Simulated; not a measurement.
**MgO: x(Ca) = 0.25, 8 atoms, R-3m**

The reference is MgO in the rock salt structure (space group Fm-3m, No. 225; a = 4.254 Å).

The other end (x = 1) is CaO in the rock salt structure (space group Fm-3m, No. 225): 14.09 Å³/atom, gap 3.66 eV.

Modification: a fraction x = 0.25 of the Mg sites is given to Ca, ordered in a cell of 8 atoms (starting symmetry R-3m) and fully relaxed.

Calculations: DFT with PBE, PAW potentials and a 420 eV plane-wave cutoff, no spin-orbit coupling. Settings: 12×12×12 k-points, 0.05 eV Fermi–Dirac smearing, for the changed cell.

- Volume per atom: 10.70 Å³ (base 9.62 Å³)
- Density: 3.43 g/cm³ (base 3.48 g/cm³)
- Band gap: 4.15 eV (base 4.46 eV)
- Gap character (in this cell's own zone, which can be folded): direct at Γ (base direct at Γ)
- Electron mass: 0.35 mₑ (at Γ) (base 0.34 mₑ (at Γ))
- Hole mass: 0.38 mₑ along c, 2.5 mₑ across (at Γ)
- Valence-band top at Γ (three highest levels, from the VBM): 0.00, -0.11, -0.11 eV (base 0.00, 0.00, 0.00 eV)
- Mixing energy: +66 meV/atom
- Deviation of the volume from the linear (Vegard-type) interpolation: -0.4 %
- Bowing parameter b of this ordering, from Eg = [1−x] Eg[0] + x Eg[1] − b x [1−x]: 0.6 eV
- Mean first-shell distances: Mg–O 2.167 Å (end compound 2.127 Å), Ca–O 2.319 Å (end compound 2.415 Å)

Final structure:

```xyz
8
Lattice="1.5565 0.8987 10.1972 -1.5565 0.8987 10.1972 0.0000 -1.7973 10.1972" Properties=species:S:1:pos:R:3 pbc="T T T"
O      0.0000     0.0000     3.8845
O      0.0000     0.0000    11.6631
O      0.0000     0.0000    18.9284
O      0.0000     0.0000    26.7070
Mg     0.0000     0.0000    23.0648
Ca     0.0000     0.0000     0.0000
Mg     0.0000     0.0000     7.5267
Mg     0.0000     0.0000    15.2957
```

Each cell is one ordered arrangement of few atoms, which overstates ordering effects compared with a random alloy. Masses are band curvatures over ±0.01 Å⁻¹ around the edge. Whether these cells are dynamically stable was not tested. k-point labels follow each cell's own Brillouin zone.
